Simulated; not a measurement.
Model: beta-cristobalite SiO2(100) with geminal silanols, 2x2 cell, lowest Si atoms H-capped and held; cell 10.3 x 10.3 Å; in-plane lattice constant set by hand; about 5 Å thick over the host's atoms, 20 atoms held. Calculation: PBE-D3(BJ) (plane waves to 420 eV, PAW). k mesh 1 x 1 x 1. The slab states were run without spin polarisation. Results hold for this slab, coverage and mesh. All energies are electronic energies at 0 K, without vibrations. Each state was relaxed from one prepared geometry.

End state of this step: H2O attacks the fragment of SiCl4 (once exchanged) and HCl forms. Atoms near the product:

```
atom    x (Å)   y (Å)  z (Å)
------  -----  ------  -----
Si(2)   5.326   0.331  5.732
O(16)   5.691   1.669  4.890
O(36)   1.533  -0.052  6.562
H(37)   1.377  -0.643  7.316
O(40)   2.016   5.024  5.949
H(41)   2.246   4.375  6.642
O(44)   4.102   0.595  6.810
H(45)   3.169   0.342  6.560
O(50)   5.091   5.675  7.127
Si(a0)  4.796  -3.609  8.326
Cl(a1)  2.794  -3.484  8.726
Cl(a3)  3.057   3.028  8.315
Cl(a4)  5.799  -4.241  9.977
O(b0)   5.299  -2.086  7.928
H(b1)   3.634   2.037  7.643
H(b2)   4.650  -1.378  8.089
```

What energy does it take to move HCl into the gas, one a cell, with the surface relaxed behind it, and what are its closest contacts before it leaves?

0.46 eV. Its closest contacts to the rest of the cell: H(b1)...O(44) 1.73 Å, H(b1)...H(45) 2.06 Å, Cl(a3)...H(41) 2.30 Å.

The cristobalite slab is an idealised model of a hydroxylated silica surface, not a relaxed bulk phase.
